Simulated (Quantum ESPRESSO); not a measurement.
# A series of runs on ZnGa₂O₄ (Fd-3m, 14 atoms in the cell)

```
Zn(GaO2)2
1.0
    0.00000     4.25461     4.25461
    4.25461     0.00000     4.25461
    4.25461     4.25461     0.00000
Zn Ga O
2 4 8
Cartesian
  4.25461   4.25461   4.25461
  6.38192   6.38192   6.38192
  3.19096   3.19096   1.06365
  3.19096   1.06365   3.19096
  1.06365   1.06365   1.06365
  1.06365   3.19096   3.19096
  5.22033   7.54352   5.22033
  3.09302   3.09302   3.09302
  7.54352   5.22033   5.22033
  5.41621   5.41621   3.09302
  5.22033   5.22033   7.54352
  3.09302   5.41621   5.41621
  7.54352   7.54352   7.54352
  5.41621   3.09302   5.41621
```

Base run A: LDA (PW92), PseudoDojo standard norm-conserving (LDA) pseudopotentials in Quantum ESPRESSO, self-consistent single point.

Its settings: ecutwfc = 85 Ry; occupations = smearing; smearing = gaussian; degauss = 0.00147 Ry; potentials = {Zn: Zn.upf, Ga: Ga.upf, O: O.upf}; K_POINTS = automatic 6 6 6 0 0 0; conv_thr = 1e-10 Ry; mixing_beta = 0.3.

The starting cell comes from a database of computed structures (which also holds hypothetical and non-ambient phases and stackings), without a prior relaxation at this level. Its lattice was rescaled by a random factor within 2.5 % of one. In the base run, with a pressure of about -17 GPa the cell is away from its equilibrium volume at this level.

Run A gave: pressure (GPa) -16.54; largest force (eV/Å) 0.304; gap on the mesh (eV) 2.138; valence electrons 140.

Runs:
- B: ecutwfc: 85 Ry → 50 Ry; pseudopotentials: {Zn: Zn.upf, Ga: Ga.upf, O: O.upf} → {Zn: zn_lda_v1.uspp.F.UPF, Ga: ga_lda_v1.4.uspp.F.UPF, O: o_lda_v1.2.uspp.F.UPF}; ecutrho: default → 250 Ry [LDA (PZ)]
- C: ecutwfc: 85 Ry → 70 Ry; pseudopotentials: {Zn: Zn.upf, Ga: Ga.upf, O: O.upf} → {Zn: Zn.pz-dn-kjpaw_psl.1.0.0.UPF, Ga: Ga.pz-dn-kjpaw_psl.1.0.0.UPF, O: O.pz-n-kjpaw_psl.1.0.0.UPF}; ecutrho: default → 490 Ry [LDA (PZ)]
- D: ecutwfc: 85 Ry → 70 Ry; pseudopotentials: {Zn: Zn.upf, Ga: Ga.upf, O: O.upf} → {Zn: Zn.pz-dn-rrkjus_psl.1.0.0.UPF, Ga: Ga.pz-dn-rrkjus_psl.1.0.0.UPF, O: O.pz-n-rrkjus_psl.1.0.0.UPF}; ecutrho: default → 490 Ry [LDA (PZ)]

Q: What does run C change against A?

A: The pressure goes from -16.54 to -15.90 GPa, the largest force goes from 0.304 to 0.251 eV/Å and the gap on the mesh goes from 2.138 to 2.081 eV.

Q: What does run B change against A?

A: The pressure goes from -16.54 to -15.53 GPa, the largest force goes from 0.304 to 0.258 eV/Å and the gap on the mesh goes from 2.138 to 2.118 eV.

```tsv
run	pressure (GPa)	largest force (eV/Å)	gap on the mesh (eV)	valence electrons
A	-16.54	0.304	2.138	140
B	-15.53	0.258	2.118	164
C	-15.90	0.251	2.081	124
D	-12.60	0.012	2.018	124
```
